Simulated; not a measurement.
# SrO₂ (I4/mmm, No. 139; cell taken from a computed entry)

All values below come from PBE-D3(BJ) (plane waves, PAW).

Run with plane-wave cutoff 520 eV, 14×14×14 k mesh, Fermi–Dirac smearing 0.01 eV, scalar-relativistic PAW data made under PBE.

Cell (relaxed at this level):

```yaml
crystal:
  lattice:
    - [-1.76992, 1.76992, 3.35301]
    - [1.76992, -1.76992, 3.35301]
    - [1.76992, 1.76992, -3.35301]
  atoms:
    - { symbol: Sr, position: [0.00000, 0.00000, 0.00000] }
    - { symbol: O, position: [0.38841, 0.38841, 0.00000] }
    - { symbol: O, position: [0.61159, 0.61159, 0.00000] }
```

```
Property               Value
-------------------  -------
lattice parameter a  3.540 Å
lattice parameter c  6.706 Å
```

Note: the relaxation could not lower the start's symmetry, so the cell can be a saddle point above a distorted one.
